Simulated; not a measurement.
Response to strain in KCl

The reference is KCl in the rock salt structure (space group Fm-3m, No. 225; a = 6.243 Å). Axes: x, y, z lie along the cube axes.

Strains are applied to the cell and any free atomic positions relax; under biaxial strain the out-of-plane vector relaxes too.

Calculations: plane-wave PAW DFT at the PBEsol level (unnamed code 420 eV), without spin-orbit coupling.

| biaxial strain, plane normal [001], relaxed out of plane (%) | band gap (eV) |
|---|---|
| 0 | 5.10 |
| 0.5 | 5.07 |
| 1 | 5.04 |
| 1.5 | 5.01 |
| 2 | 4.98 |
| 2.5 | ? |
| 3 | 4.92 |

Problem. Fit E_g = E₀ + Dε (ε in %) to the rows shown and predict the withheld row.

Solution. Least squares on the printed values gives E₀ = 5.10 eV, D = -60.0 meV per % of strain (largest residual 0.00 eV); this predicts 4.95 eV, and the run gives 4.95 eV, in agreement.

Stability against distortions was not tested.
